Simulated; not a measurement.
# Amorphous Si24O51B2

A CHGNet melt-quench gave the starting glass, which DFT then relaxed. O atoms were pushed apart under 1.9 Å during the dynamics, to hinder bonds among them. The hot cell started wider than the set density and was brought back towards it in steps. It is the lowest in DFT energy of 2 quenches. It is a model cell: composition and starting density were chosen by hand, and all elements were melted together. No dispersion term was used.

Methods: PBE, scalar-relativistic without spin-orbit coupling; r2SCAN, scalar-relativistic without spin-orbit coupling; HSE06, scalar-relativistic without spin-orbit coupling. Geometry, pressure, stress and energy are those of the PBE run. Its sampling: a 2×2×2 Γ-centred mesh; Fermi-Dirac width 0.02 eV; no spin polarisation. Other functionals are single points at the zone centre (r2SCAN at 500 eV; exact exchange cut at the cell's faces), free to take moments where seeds were set. At PBE the levels at the filled edge of the gap are localised (band-tail or defect states), and the nearest spread-out levels lie 5.0 eV apart at the zone centre.

- Number of atoms in the cell = 77
- Density (held, not predicted) = 2.18 g/cm³
- Volume per atom = 14.93 Å³
- Pressure on a 2×2×2 Γ-centred mesh = 0.04 GPa
- Largest force and stress component on that mesh (the relaxation ran on the zone centre alone) = 0.02 eV/Å and 2.4 GPa
- Energy relative to alpha cristobalite + B2O3 (P3_121) (lowest mix at this level among the phases computed, not always the ambient ones) = 15.5 kJ/mol of atoms
- Level gap on a 2×2×2 Γ-centred mesh (PBE) = 2.36 eV
- Level gap at the zone centre (PBE) = 2.35 eV
- Level gap at the zone centre (r2SCAN) = 2.92 eV
- Level gap at the zone centre (HSE06) = 3.96 eV

Cut-offs for bonds: Si-Si 2.60 Å, Si-O 2.00 Å, Si-B 2.28 Å, O-O 1.58 Å, O-B 1.80 Å, B-B 1.97 Å. Two cations that share two anions don't count as bonded, nor two that share one unless they lie closer than Si-Si 2.38 Å, Si-B 2.09 Å, B-B 1.80 Å.

```json
{
 "Mean coordination of Si by anions": "4.00 (24 with 4)",
 "Mean coordination of O": "2.00 (1 with 1, 49 with 2, 1 with 3)",
 "Mean coordination of B by anions": "3.00 (2 with 3)",
 "Mean Si-O bond": "1.645 Å (spread 0.044 Å, 96 counted)",
 "Mean O-B bond": "1.371 Å (spread 0.012 Å, 6 counted)"
}
```

Its density started from a set value of 2.18 g/cm³. Cooling (nominally 400 K/ps over its main leg) ran many orders faster than in experiment, which tends to leave more defects and strain. A cell of this size samples the disorder only roughly. The volume was held where the preparation left it, at a PBE pressure of 0.0 GPa. Stress components on the final sampling reach 2.4 GPa.
